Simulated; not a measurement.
Input and output of a self-consistent single point for Fe3Si (I4mm, 4 atoms in the cell) (unnamed code).

Level of theory: PBEsol, default PAW files made with PBE (plane waves; the unnamed code).

```xyz
4
Lattice="0.0000 2.7996 2.7996 2.7996 0.0000 2.7996 2.7996 2.7996 0.0000" Properties=species:S:1:pos:R:3 pbc="T T T"
Fe     4.1994     4.1994     4.1994
Fe     1.3998     1.3998     1.3998
Fe     2.7996     2.7996     2.8496
Si     0.0000     0.0000     0.0000
```
Moments meant for the start (each program seeds them in its own way; μB, in the order of the atoms Fe Fe Fe Si): 4.0 4.0 4.0 0.0.

Reference input (self-consistent single point, DFT, PBEsol, plane waves, default PAW files made with PBE): basis.ecutwfc = 420 eV; kpoints.mp_grid.grid = 8 8 8; hamiltonian.xc = pbesol; hamiltonian.pseudopotentials = {kind: paw} (the program's default PAW files); magnetization.spin_polarized = true; scf.occupations.method = gaussian; scf.occupations.width = 0.1 eV. This run's input differs from it in these lines:

Unnamed-code input:
```diff
@@ -14,3 +14,3 @@
 kpoints:
-  mp_grid: { grid: [8, 8, 8] }
+  mp_grid: { grid: [13, 13, 13] }
 hamiltonian:
@@ -21,3 +21,3 @@
 scf:
-  occupations: { method: gaussian, width: 0.1 eV }
+  occupations: { method: fermi_dirac, width: 0.01 eV }
 output:
```

Output (repeated stretches shortened):

```
SCF iter   1: F=—  HF=-13970.535987 eV  |F-HF|=—  |Δ(HF+E_count)|=         —  Δρ=2.48e-1 (↑2.48e-1 ↓1.37e-1)  dr2=4.96e0  dr2_m=1.44e1  M=5.602 μB ∫|m|=5.887 μB  β_m=0.30  ethr=3.10e-3  ⟨swp⟩=6.2  Hψ=58853  notcnv=0
Mixer restart at iter 1: flushing history
all-band conjugate gradients solve this SCF's bands
preconditioner: auto → Kerker (q_TF=auto, 2.807 Å⁻¹)
spin=Collinear: Kerker preconditioning applied to the charge; magnetization (m = ρ↑ − ρ↓) channel mixes plain (no charge-response kernel on spin).
   [... lines left out ...]
SCF iter  13: F=—  HF=-13969.529729 eV  |F-HF|=—  |Δ(HF+E_count)|=   2.91e-8  Δρ=4.71e-6 (↑4.71e-6 ↓2.86e-6)  dr2=1.49e-8  dr2_m=1.39e-9  M=5.000 μB ∫|m|=5.384 μB  β_m=0.96  ethr=2.41e-10  ⟨swp⟩=1.9  Hψ=17726  notcnv=0  defer=1558
SCF iter  14: F=-13969.529729 eV  HF=-13969.529729 eV  |F-HF|=1.78e-9  |Δ(HF+E_count)|=  6.66e-10  Δρ=1.39e-6 (↑1.39e-6 ↓1.09e-6)  dr2=1.79e-9  dr2_m=1.01e-10  M=5.000 μB ∫|m|=5.384 μB  ethr=2.87e-11  ⟨swp⟩=7.1  Hψ=60420  notcnv=0
SCF 1 converged in 14 iterations: F = -13969.529729 eV  dr2 = 1.79e-9
Magnetization: 5.0003 μB (28.5002 up, 23.4998 down)
Absolute magnetization: 5.3845 μB (∫|ρ↑−ρ↓|, with the PAW one-centre terms)
Spin contamination: 0.0774 ħ² per cell (⟨S²⟩ above its minimum at these occupations)
Per-site moments (μB) at R_I (Å): [(1.3046988016270797, 0.9883614088343919), (1.304698801627079, 0.9883614088343923), (2.5152317318008373, 0.9883614088343919), (-0.05699170696813494, 1.0001260925373368)]
Free energy (F): -13969.529729 eV
Internal energy: -13969.528749 eV  (E = F + TS)
E sigma→0 (E₀):  -13969.529239 eV
Entropy (-TS):   -0.000980 eV (-0.245 meV/atom)
Fermi energy:    18.094709 eV
--- Forces (eV/Å), atoms counted from 1 ---
  atom   1  Fe     0.00000000    -0.00000000     0.18407885
  atom   2  Fe     0.00000000     0.00000000     0.18407885
   [... lines left out ...]
  atom   4  Si     0.00000000     0.00000000     0.07872853
--- Stress (GPa, compression-positive) ---
       -8.004678       0.000000      -0.000000
        0.000000      -8.004678       0.000000
       -0.000000       0.000000      -8.051330
  P = ⅓ Tr σ = -8.0202 GPa (-80.202 kbar)
  The stress holds the Pulay correction. Without it, at fixed plane waves, as pw.x and ABINIT print it: P = -8.1096 GPa
```

The run converged in 14 iterations. Against the reference run the free energy goes up by 2.1 meV/atom, the pressure goes from -8.31 to -8.02 GPa, the largest force moves little (0.445 to 0.447 eV/Å) and the size of the net moment hardly changes (1.23 to 1.25 μB/atom).

The starting cell comes from a database of computed structures (which also holds hypothetical and non-ambient phases and stackings), without a prior relaxation at this level. Its lattice was rescaled by up to half a per cent. One atom was moved a little off its site on purpose. The magnetic order is the one reached from the typed start; others were not searched systematically. With a pressure of about -8 GPa the cell is away from its equilibrium volume at this level. The unnamed code's pressure includes its estimate of the finite-basis (Pulay) stress.

Cost on one core of a shared machine: roughly 2 min.
